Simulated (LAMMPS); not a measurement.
Consider a symmetric tilt boundary about [001] in Ge (diamond structure), boundary plane (310) in molecular dynamics.

Model: classical MD, pair style tersoff, file SiCGe.tersoff (SiCGe.tersoff-Si(D)-Ge); code LAMMPS.

Σ5, energy 0.77 J/m² at 0 K; heated in steps, 60 ps sampled at each, free outer surfaces; steps at which the grains lost their order are left out.

```tsv
T (K)	disordered width (Å)	disordered share in the grains
606	4.2	0.00
848	4.2	0.00
969	4.1	0.00
1090	(withheld)	0.00
1175	(withheld)	0.00
```

**Question.** Fill in the missing entries.

**Answer.** 
- 1175, disordered width (Å): 4.2
- 1090, disordered width (Å): 4.2
